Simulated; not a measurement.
**Input and output of a self-consistent single point for LaCuSeO (P4/nmm, 8 atoms in the cell) (unnamed code)**

Computed with PBEsol, default PAW files made with PBE (plane waves; the unnamed code).

Input as run:

Unnamed-code input:
```yaml
crystal:
  lattice:
    - [4.069510, 0.000000, 0.000000]
    - [0.000000, 4.069510, 0.000000]
    - [0.000000, 0.000000, 8.824540]
  atoms:
    - { symbol: La, position_ang: [0.000000, 2.034755, 7.588928] }
    - { symbol: La, position_ang: [2.034755, 0.000000, 1.235612] }
    - { symbol: Cu, position_ang: [2.034755, 2.034755, 4.412270] }
    - { symbol: Cu, position_ang: [0.000000, 0.000000, 4.412270] }
    - { symbol: Se, position_ang: [0.000000, 2.034755, 2.919070] }
    - { symbol: Se, position_ang: [2.034755, 0.000000, 5.905470] }
    - { symbol: O, position_ang: [2.034755, 2.034755, 0.000000] }
    - { symbol: O, position_ang: [0.000000, 0.000000, 0.000000] }
kpoints:
  mp_grid: { grid: [5, 5, 3] }
hamiltonian:
  xc: pbesol
  pseudopotentials: { kind: paw }
scf:
  occupations: { method: fixed }
output:
  forces: true
  eigenvalues: true
  stress: true
```

Output, abridged:

```
WARN basis.ecutwfc = 420 eV, the default
WARN dft: RAYON_NUM_THREADS=1 ignored (pool sized by the plan → 1); use --threads N
Pseudopotentials: kind: paw
Pseudopotential: La, paw, valence charge 11
Pseudopotential: Cu, paw, valence charge 19
Pseudopotential: Se, paw, valence charge 16
Pseudopotential: O, paw, valence charge 6
Crystal: 8 atoms, lattice volume = 146.142 Å³
Basis set: ecut = 420 eV, 2853 PW (Γ), exchange–correlation on 60×60×120 points (8 copies of the dense FFT grid, shifted against one another)
Bands: 63, of which v1, the nominal top of the filled ones, is band 52 counted from 1 (51 counted from 0)
Symmetry: 16 space group operations
Space group: P4/nmm (ITA 129), of the structure as read, at distance tolerance 5.3e-5 Å
k-points: 12 of 75
PAW frozen core: La, regenerated for the run's functional, and the local potential with it
PAW frozen core: Cu, regenerated for the run's functional, and the local potential with it
PAW frozen core: Se, regenerated for the run's functional, and the local potential with it
PAW frozen core: O, regenerated for the run's functional, and the local potential with it
Initial density: superposition of atomic densities (neutral atoms: chi_scale 0, normalization atom), corrected by the library's trained network
Initial wavefunctions: pseudopotential atomic-orbital guess
Eigensolver: davidson
Functional: x = pbesol(κ = 0.804, μ = 0.12345679012345678), c = pbesol(β = 0.046)
SCF iter   1: F=—  HF=-37481.385317 eV  |F-HF|=—  |Δ(HF+E_count)|=         —  Δρ=1.31e-2  dr2=1.97e-1  ethr=1.77e-3  ⟨swp⟩=5.9  Hψ=2387  notcnv=0  defer=76
all-band conjugate gradients solve this SCF's bands
preconditioner: auto → Resta (q_TF=auto, 2.578 Å⁻¹)
SCF iter   2: F=—  HF=-37481.357661 eV  |F-HF|=—  |Δ(HF+E_count)|=   2.77e-2  Δρ=7.43e-3  dr2=5.65e-2  ethr=1.89e-4  ⟨swp⟩=2.8  Hψ=1545  notcnv=0  defer=107
SCF iter   3: F=—  HF=-37481.344998 eV  |F-HF|=—  |Δ(HF+E_count)|=   1.27e-2  Δρ=3.11e-3  dr2=9.58e-3  ethr=5.44e-5  ⟨swp⟩=2.8  Hψ=1346  notcnv=0  defer=107
SCF iter   4: F=—  HF=-37481.343722 eV  |F-HF|=—  |Δ(HF+E_count)|=   1.28e-3  Δρ=1.09e-3  dr2=1.84e-3  ethr=9.21e-6  ⟨swp⟩=2.0  Hψ=920  notcnv=0  defer=108
SCF iter   5: F=—  HF=-37481.343611 eV  |F-HF|=—  |Δ(HF+E_count)|=   1.11e-4  Δρ=2.92e-4  dr2=1.22e-4  ethr=1.77e-6  ⟨swp⟩=2.0  Hψ=1219  notcnv=0  defer=108
SCF iter   6: F=—  HF=-37481.343636 eV  |F-HF|=—  |Δ(HF+E_count)|=   2.46e-5  Δρ=1.19e-4  dr2=1.48e-5  ethr=1.17e-7  ⟨swp⟩=2.0  Hψ=1164  notcnv=0  defer=82
SCF iter   7: F=—  HF=-37481.343571 eV  |F-HF|=—  |Δ(HF+E_count)|=   6.44e-5  Δρ=2.39e-5  dr2=6.03e-7  ethr=1.43e-8  ⟨swp⟩=2.0  Hψ=1278  notcnv=0  defer=78
SCF iter   8: F=—  HF=-37481.343572 eV  |F-HF|=—  |Δ(HF+E_count)|=   4.69e-7  Δρ=1.93e-5  dr2=4.80e-7  ethr=9.62e-11  ⟨swp⟩=12.3  Hψ=4018  notcnv=0
SCF iter   9: F=-37481.343572 eV  HF=-37481.343572 eV  |F-HF|=1.38e-8  |Δ(HF+E_count)|=   2.99e-8  Δρ=1.92e-6  dr2=5.93e-9  ethr=9.62e-11  ⟨swp⟩=4.0  Hψ=3172  notcnv=0
SCF 1 converged in 9 iterations: F = -37481.343572 eV  dr2 = 5.93e-9
SCF converged after 9 iterations
Free energy (F): -37481.343572 eV
Harris-Foulkes:  -37481.343572 eV  (|F-HF|=1.38e-8)
Internal energy: -37481.343572 eV  (E = F + TS)
E sigma→0 (E₀):  -37481.343572 eV
Fermi energy:    11.771395 eV
--- Per-component energies (eV) ---
  E_band       = -1569.562648
  E_kinetic    = 1573.149515
  E_local      = -19338.793233  (includes V_loc(G=0)·N_el)
  E_nonlocal   = -88.032362
  E_hartree    = 8946.494945
  E_xc         = -806.553932
  E_vxc        = -907.820040  (∫ρ·V_xc dr)
  E_paw        = -17970.834840  (= ΣΔE_a)
  E_vpaw       = -701.065393  (= ΣTr[D̂ρ^β])
  E_aug_tail   = 0.004090  (compensation charges beyond the density's cutoff)
  E_ewald      = -9799.616656
  E_core_change = 2.838900  (= ΣΔE_core)
  E_smearing   = -0.000000  (= −TS)
  E_closure    = -0.000000  (closes the sum)
  Σ components = -37481.343572   (vs F -37481.343572, Δ=0.00e0)
--- Forces (eV/Å), atoms counted from 1 ---
  atom   1  La     0.00000000     0.00000000     0.19064193
  atom   2  La     0.00000000     0.00000000    -0.19064193
  atom   3  Cu     0.00000000     0.00000000     0.00000000
  atom   4  Cu     0.00000000     0.00000000     0.00000000
  atom   5  Se     0.00000000     0.00000000     0.21432044
  atom   6  Se     0.00000000     0.00000000    -0.21432044
  atom   7  O      0.00000000     0.00000000     0.00000000
  atom   8  O      0.00000000     0.00000000    -0.00000000
  max |Σ_I F_I| component: 0.00e0 eV/Å
--- Stress (GPa, compression-positive) ---
       -4.293069       0.000000       0.000000
        0.000000      -4.293069       0.000000
        0.000000       0.000000      -3.932302
  P = ⅓ Tr σ = -4.1728 GPa (-41.728 kbar)
  The stress holds the Pulay correction. Without it, at fixed plane waves, as pw.x and ABINIT print it: P = -4.3699 GPa
--- Band table (eV; the first three rows and the last of 12) ---
  k-point 0: bands = ["-99.7747", "-99.7731", "-57.3363", "-57.3340", "-57.3288", "-57.3288", "-57.3162", "-57.3162", "-35.9411", "-35.9411", "-35.9411", "-35.9411", "-35.9379", "-35.9379", "-35.9373", "-35.9372", "-35.9362", "-35.9362", "-20.2017", [...]
  k-point 1: bands = ["-99.7747", "-99.7731", "-57.3363", "-57.3340", "-57.3288", "-57.3288", "-57.3162", "-57.3162", "-35.9411", "-35.9411", "-35.9411", "-35.9411", "-35.9379", "-35.9379", "-35.9373", "-35.9372", "-35.9362", "-35.9362", "-20.2016", [...]
  k-point 2: bands = ["-99.7745", "-99.7733", "-57.3360", "-57.3342", "-57.3277", "-57.3276", "-57.3175", "-57.3174", "-35.9412", "-35.9411", "-35.9411", "-35.9411", "-35.9379", "-35.9379", "-35.9373", "-35.9372", "-35.9362", "-35.9362", "-20.1664", [...]
  k-point 11: bands = ["-99.7740", "-99.7738", "-57.3352", "-57.3350", "-57.3299", "-57.3287", "-57.3165", "-57.3153", "-35.9413", "-35.9413", "-35.9411", "-35.9411", "-35.9378", "-35.9378", "-35.9370", "-35.9370", "-35.9363", "-35.9363", [...]
```

The run converged in 9 iterations.

The starting cell comes from a database of computed structures (which also holds hypothetical and non-ambient phases and stackings), without a prior relaxation at this level. With a pressure of about -4 GPa the cell is away from its equilibrium volume at this level. The unnamed code's pressure includes its estimate of the finite-basis (Pulay) stress.
